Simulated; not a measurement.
The reference is BaSnO$_{3}$ in the cubic perovskite structure (space group Pm-3m, No. 221; a = 4.122 Å). Axes: x, y, z lie along the cube axes.

Now apply this change: the cell is compressed by 0.64 % along x with no lateral relaxation; the atoms relax in the strained cell.

Levels (PAW, earlier PAW set): PBEsol (420 eV, scalar-relativistic without spin-orbit coupling); r2SCAN (500 eV, no SOC); HSE06 (420 eV, no spin-orbit coupling); PBEsol+SOC (420 eV, with spin-orbit coupling).

One geometry, relaxed with PBEsol, under each level:

```tsv
level	band gap	lowest conduction level above the VBM at special points	electron mass	pressure
PBEsol	0.94 eV	Γ 0.94 eV; X 4.98 eV; Z 5.03 eV; A 5.21 eV	0.16 mₑ (at Γ)	1.00 GPa
r2SCAN	1.76 eV	Γ 1.76 eV; X 5.77 eV; Z 5.83 eV; A 6.03 eV	–	2.11 GPa
HSE06	2.70 eV	Γ 2.70 eV; X 6.93 eV; Z 6.99 eV	–	–
PBEsol+SOC	0.94 eV	Γ 0.94 eV; X 4.98 eV; Z 5.03 eV; A 5.06 eV	0.16 mₑ (at Γ)	0.98 GPa
```

Single points use the geometry relaxed with PBEsol. Their cutoffs differ, which shifts pressures a little. HSE06 was sampled on its mesh, a few special points and the semilocal edge points, so its gap is an upper bound. Differences between runs with and without spin-orbit coupling are approximate. Masses are band curvatures over ±0.01 Å⁻¹ around the edge. Whether these cells are dynamically stable was not tested. k-point labels follow each cell's own Brillouin zone.
